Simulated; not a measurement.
# The (115) surface of silicon, 2 pairs of surface atoms bonded, P on one of 6 surface atoms, no caps (bottom of the slab: built like the top, H on every dangling bond, free)

These are PBE (plane waves to 420 eV, PAW) values and carry that method's errors.

Set-up: 54 atoms, 14.1 Å thick at the start with caps and adatoms; mesh 4x3x1; 0.025 eV smearing; dipole correction on; 8 atoms held, the rest relaxed; no symmetry held; spin-polarised, ending with about 1.0 μB a cell; orders that need a larger cell were not tried, no spin-orbit, no U. In PBE it is, or lies within 0.01 eV a 1x1 cell of, the lowest of the 2 structures of its composition computed so far; subsurface sites and larger cells were not tried.

The gap of the slab on its k-mesh comes out as 0.42 eV and the highest filled level below the top vacuum level is 4.97 eV. The energy released by relaxation is 3.21 eV, the magnetic moment of the cell is 1.00 μB and the cost is roughly 50 core-minutes.
